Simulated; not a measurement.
Take Ta in the bcc (W type) structure (space group Im-3m, No. 229; relaxed with 0.1 eV smearing) as the base.

```xyz
1
Lattice="-1.6602 1.6602 1.6602 1.6602 -1.6602 1.6602 1.6602 1.6602 -1.6602" Properties=species:S:1:pos:R:3 pbc="T T T"
Ta     0.0000     0.0000     0.0000
```

Cartesian axes are those of the cell as printed.

The values are results of PBE, no SOC, not measurements.

It is then changed as follows: the cell is stretched by 1.26 % along y with no lateral relaxation; the atoms relax in the strained cell.

### Question
Predict the stress tensor and what it implies for the stiffness.

### Answer
Stress of the strained cell less that of the base (GPa, compression positive):
```
   -1.9     0.0     0.0
    0.0    -3.2     0.0
    0.0     0.0    -1.9
```

Then −Δσ_ii/ε with ε = 0.0126 gives secant stiffness values (nonlinear terms included at this strain): C22 ≈ 253 GPa, C12 ≈ 155 GPa and C23 ≈ 155 GPa.

Stability against distortions was not tested. All final runs are without spin polarisation.
